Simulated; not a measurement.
SrSnO3 (I4/mcm, No. 140, 10 atoms in the cell; start mp-12867; a measured phase of this formula has another space group) was calculated with HSE06 (plane waves, PAW).

Run with plane-wave cutoff 460 eV, 6×6×6 k mesh, Fermi–Dirac smearing 0.01 eV, scalar-relativistic PAW data made under PBE.

Cell (relaxed with PBEsol):

```
CELL_PARAMETERS angstrom
     -2.83014     2.83014     4.12063
      2.83014    -2.83014     4.12063
      2.83014     2.83014    -4.12063
ATOMIC_POSITIONS crystal
  Sr 0.75000 0.25000 0.50000
  Sr 0.25000 0.75000 0.50000
  Sn 0.00000 0.00000 0.00000
  Sn 0.50000 0.50000 0.00000
  O  0.30758 0.80758 0.11516
  O  0.69242 0.19242 0.88484
  O  0.80758 0.69242 0.50000
  O  0.19242 0.30758 0.50000
  O  0.25000 0.25000 0.00000
  O  0.75000 0.75000 0.00000
```

Question: What does this level give for the band gap and smallest direct gap on the k points sampled?

Answer: 
- band gap: 3.53 eV (on the SCF k mesh)
- smallest direct gap on the k points sampled: 3.56 eV

Note: cell and atoms aren't relaxed at this level (largest force component 0.11 eV/Å, pressure -0.6 GPa).

Spin–orbit coupling is not included.

Computed values are for the static lattice.

It cost roughly 8 core-minutes of CPU time.

A start named mp-… is a Materials Project structure, which need not be a measured phase.
